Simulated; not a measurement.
A 80-atom cell of Cu on the Pb site in orthorhombic CsPbBr3, charge −1, off equilibrium (a step of a relaxation). Calculation: PBE, PAW (plane waves to 420 eV). 1×2×1 shifted k-points, no spin polarisation. The relaxation began from host sites, with small random moves.

```
80
Lattice="17.062 0.000 0.000 0.000 11.893 0.000 0.000 0.000 16.525" Properties=species:S:1:pos:R:3 pbc="T T T"
Cs     0.399     2.795     7.856
Cs     3.569     9.008     3.999
Cs     4.526     2.833     4.301
Cs     7.968     8.972     0.138
Cu    -0.100    -0.171     4.224
Pb     0.004     5.920     4.130
Pb     4.090     0.008     0.152
Pb     4.261     5.942     0.008
Br    -0.061     9.100     4.340
Br     1.728     6.323     1.651
Br     1.748    11.703     1.993
Br     2.274     0.191     5.869
Br     2.530     5.623     5.812
Br     4.140     2.983     0.619
Br     4.394     8.897     7.652
Br     5.991     6.484     2.482
Br     6.007    11.389     2.480
Br     6.745     0.449     6.560
Br     6.810     5.471     6.625
Br     8.271     2.965     3.507
Cs     0.356     2.906    16.770
Cs     3.776     8.982    12.296
Cs     4.742     2.892    12.513
Cs     8.036     9.003     8.428
Pb     0.000    -0.002    12.394
Pb     0.002     5.941    12.397
Pb     4.145    -0.028     8.147
Pb     4.260     5.937     8.289
Br     0.125     8.921    13.113
Br     1.762     6.504     9.946
Br     1.770    11.371     9.973
Br     2.444     0.473    14.153
Br     2.535     5.449    14.055
Br     4.026     2.954     8.776
Br     4.234     8.929    16.022
Br     5.992     6.407    10.767
Br     6.051    11.470    10.687
Br     6.716     0.389    14.815
Br     6.804     5.489    14.875
Br     8.414     2.979    11.799
Cs     9.091     2.918     8.122
Cs    12.523     9.046     3.957
Cs    13.491     2.887     4.261
Cs    16.676     9.106     0.398
Pb     8.528    -0.004     4.130
Pb     8.529     5.943     4.131
Pb    12.916     0.024     0.112
Pb    12.808     5.953    -0.021
Br     8.789     8.920     4.757
Br    10.259     6.419     1.639
Br    10.318    11.438     1.700
Br    11.059     0.494     5.782
Br    11.072     5.404     5.783
Br    12.673     2.992     0.606
Br    12.925     8.907     7.642
Br    14.542     6.274     2.452
Br    14.794    11.706     2.401
Br    15.340     0.202     6.245
Br    15.337     5.577     6.614
Br    17.117     2.907     3.925
Cs     9.027     2.882    16.361
Cs    12.329     8.995    12.278
Cs    13.291     2.908    12.494
Cs    16.714     8.975     8.039
Pb     8.533    -0.002    12.395
Pb     8.534     5.943    12.396
Pb    12.950    -0.017     8.118
Pb    12.802     5.944     8.256
Br     8.658     8.909    12.984
Br    10.265     6.397     9.916
Br    10.370    11.503     9.952
Br    11.024     0.416    14.102
Br    11.077     5.482    14.025
Br    12.830     2.955     8.764
Br    13.044     8.937    16.014
Br    14.529     6.436    10.734
Br    14.619    11.413    10.627
Br    15.294     0.515    14.816
Br    15.307     5.382    14.842
Br    16.939     2.966    11.667
```

Question: Which atoms (counted from 1) feel the largest forces, and how much energy is released by the end of this relaxation?

Answer: 
```json
[
 {"atom": "Cu5", "Fx": "-0.03", "Fy": "-0.17", "Fz": "0.02", "size (eV/Å)": "0.17"},
 {"atom": "Br60", "Fx": "0.01", "Fy": "0.13", "Fz": "-0.02", "size (eV/Å)": "0.13"}
]
```
Relaxation lowers the energy by 0.52 eV.
